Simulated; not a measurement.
# A hop of interstitial Na between equivalent sites in spinel MgAl2O4, charge state +1

System: interstitial Na in spinel MgAl2O4 (charge state +1). All values below come from PBE, PAW (plane waves to 420 eV).

Cell of 56 host sites held at the relaxed PBE lattice; the Γ point alone; Fermi-Dirac width 0.01 eV, spin-restricted; finite-size errors left in. No zero-point or tunnelling terms. The charge state is imposed; whether it is stable for some Fermi level was not computed. Sites that were not tried may lie lower.

Barriers: single points on a 2×2×2 k-point mesh shifted by half a step at the bands' geometries.

```tsv
Route	Start site over the lowest site run (eV)	Hop (Å)	Forward barrier (eV)	Backward barrier (eV)	Neighbours at the start	Neighbours at the saddle	Saddle order	Forward, on the band's own sampling (eV)
several atoms move together, Na the farthest	0.00	2.90	2.18	2.18	2 Mg at 2.10; 6 O at 2.15 Å	Al at 2.38, Al at 2.40; Mg at 2.20; 2 O at 1.95, 2 O at 2.07 Å	not checked, on a symmetry element	2.17
```

Paths come from climbing-image nudged elastic band runs.  A band can be held on a symmetry element, so unchecked saddle points there may be too high.
